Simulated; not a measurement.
The reference is Cu₃N (space group Pm-3m, No. 221; a = 3.765 Å).

Now apply this change: cell and atoms relaxed at a pressure of 4.5 GPa.

Levels (PAW): PBEsol (420 eV, without spin-orbit coupling); r2SCAN (500 eV, spin-orbit coupling left out).

The geometry is relaxed with PBEsol.

| Property | Result |
|---|---|
| PBEsol band gap | zero |
| PBEsol pressure | 4.5 GPa |
| PBEsol gap character | absent |

Predict the band gap, pressure and gap character from r2SCAN.

The band gap changes from zero to 0.06 eV; the pressure grows by 2.6 GPa to 7.1 GPa; the gap character becomes indirect, R → M (PBEsol: absent).

Single points use the geometry relaxed with PBEsol. Their cutoffs differ, which shifts pressures a little. Load acts through the strain it causes; cell and atoms are relaxed under it. Stability against distortions was not tested. All final runs are without spin polarisation. Gaps under 0.05 eV, about the width of the smearing, are given as zero. The zero or small gap of Cu3N can change with the level of theory.
